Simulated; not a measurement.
A working input for a (110) slab of Zn (cut from a hypothetical double-hcp parent, space group no. 194, not zinc's own hcp structure; 24 atoms in the cell) (DFT, PBE, plane waves, PAW files):

Input:
```yaml
crystal:
  lattice:
    - [4.90461000, 0.00000000, 0.00000000]
    - [0.00000000, 9.11094200, 0.00000000]
    - [0.00000000, 0.00000000, 18.97460000]
  atoms:
    - { symbol: Zn, position: [0.91176500, 0.00000000, 0.31621200] }
    - { symbol: Zn, position: [0.91176500, 0.50000000, 0.31621200] }
    - { symbol: Zn, position: [0.24509800, 0.75000000, 0.31621200] }
    - { symbol: Zn, position: [0.57843100, 0.25000000, 0.31621200] }
    - { symbol: Zn, position: [0.41176500, 0.00000000, 0.38972600] }
    - { symbol: Zn, position: [0.41176500, 0.50000000, 0.38972600] }
    - { symbol: Zn, position: [0.74509800, 0.75000000, 0.38972600] }
    - { symbol: Zn, position: [0.07843100, 0.25000000, 0.38972600] }
    - { symbol: Zn, position: [0.91176500, 0.00000000, 0.46324000] }
    - { symbol: Zn, position: [0.91176500, 0.50000000, 0.46324000] }
    - { symbol: Zn, position: [0.24509800, 0.75000000, 0.46324000] }
    - { symbol: Zn, position: [0.57843100, 0.25000000, 0.46324000] }
    - { symbol: Zn, position: [0.41176500, 0.00000000, 0.53675400] }
    - { symbol: Zn, position: [0.41176500, 0.50000000, 0.53675400] }
    - { symbol: Zn, position: [0.74509800, 0.75000000, 0.53675400] }
    - { symbol: Zn, position: [0.07843100, 0.25000000, 0.53675400] }
    - { symbol: Zn, position: [0.91176500, 0.00000000, 0.61027400] }
    - { symbol: Zn, position: [0.91176500, 0.50000000, 0.61027400] }
    - { symbol: Zn, position: [0.24509800, 0.75000000, 0.61027400] }
    - { symbol: Zn, position: [0.57843100, 0.25000000, 0.61027400] }
    - { symbol: Zn, position: [0.41176500, 0.00000000, 0.68378800] }
    - { symbol: Zn, position: [0.41176500, 0.50000000, 0.68378800] }
    - { symbol: Zn, position: [0.74509800, 0.75000000, 0.68378800] }
    - { symbol: Zn, position: [0.07843100, 0.25000000, 0.68378800] }
kpoints:
  mp_grid: { grid: [5, 3, 1] }
hamiltonian:
  xc: pbe
  pseudopotentials: { paw: { folder: ./paw }, kind: paw }
scf:
  occupations: { method: methfessel_paxton, width: 0.1 eV }
output:
  forces: true
  eigenvalues: true
  stress: true
```

The run converged in 11 iterations: free energy E − TS (on the zero of these files) -79651.5922 eV; Fermi level (on the code's own zero) 2.26 eV; pressure averaged over the cell with its vacuum -1.69 GPa; largest force (vector length) 0.403 eV/Å. Each of these slips is then made, one at a time:

(1)
```diff
-    - [4.90461000, 0.00000000, 0.00000000]
-    - [0.00000000, 9.11094200, 0.00000000]
-    - [0.00000000, 0.00000000, 18.97460000]
+    - [2.59540800, 0.00000000, 0.00000000]
+    - [0.00000000, 4.82130300, 0.00000000]
+    - [0.00000000, 0.00000000, 10.04092600]
```

(2)
```diff
+  max_iter: 3
```

Task: How does each altered input end?

Result: 
(1) Cell lengths in the wrong unit (bohr against Å). The run converged in 16 iterations without an error; against the sound input the free energy rises by 70.7 eV/atom and the largest force goes from 0.403 to 164.6 eV/Å.

(2) An iteration limit that is too low. The run ended unconverged after 3 iterations.
```
did not converge after 3 iterations: dr2 = 5.31e-1 (threshold 1.00e-7), under the density mixer `msr1`, which `scf.mixing.algorithm: auto` chose by the deck's other keys (type `scf.mixing.algorithm: msr1` to keep it); raise `scf.max_iter`, which need not help a stalled SCF, or adjust the mixing (`scf.mixing`) or, under a smearing, its width (`scf.o [...]
```

The starting cell was generated: these elements placed on a structure prototype, without a prior relaxation; it need not be a known phase or ordering of this composition. The slab is cut from that crystal, and its faces are unrelaxed. Its lattice was rescaled in the plane by a random factor within 2.5 % of one.

Left out of this page: 1 run of the series on a method kept out of this collection; 3 runs of the series outside the window shown, repeating another row's setting, or not comparable; 1 run of the series stopped by limits of time or memory.
